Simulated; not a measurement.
## Response to strain in BeSe

Take BeSe in the zinc blende structure (space group F-43m, No. 216; a = 5.1776 Å) as the base. Axes: x, y, z lie along the cube axes.

Strains are applied to the cell and any free atomic positions relax.

Method: PBE (plane waves to 420 eV, PAW, no spin-orbit coupling).

| uniaxial strain ε_zz (%) | band gap (eV) |
|---|---|
| -3 | 2.37 |
| -2.5 | ? |
| -2 | 2.47 |
| -1.5 | 2.52 |
| -1 | 2.57 |
| -0.5 | 2.62 |
| 0 | 2.67 |

Problem. Fit E_g = E₀ + Dε (ε in %) to the rows shown and predict the withheld row.

Solution. Least squares on the printed values gives E₀ = 2.67 eV, D = 100.0 meV per % of strain (largest residual 0.00 eV); this predicts 2.42 eV, and the run gives 2.42 eV, in agreement.

No phonon test of stability was made.

The program is an electronic-structure code.
